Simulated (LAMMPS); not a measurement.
Size series of Si (diamond structure), shape film, heated in steps at about 2.5 × 10¹² K/s. The films have nearly the same area and differ in thickness (about 12, 20 and 30 Å). The energy above bulk is taken before heating, with unreconstructed surfaces. The surface is called mobile by the share of all the film's atoms that have moved over 2 Å, which a thin film reaches sooner for the same number of moving surface atoms, so the temperatures don't rank the surfaces' stability.

Computed with classical MD, pair style edip, file Si.edip, run in LAMMPS.

```csv
atoms,energy above bulk,surface mobile from
648,0.431 eV/atom,1215 K
1080,…,1316 K
1656,0.169 eV/atom,1316 K
```

Problem. Fill in the missing entries.

Solution. 
- 1080, energy above bulk: 0.259 eV/atom

Caution (all rows): the potential energy dips on heating as the film's surfaces rearrange, so no melting point is read from it.
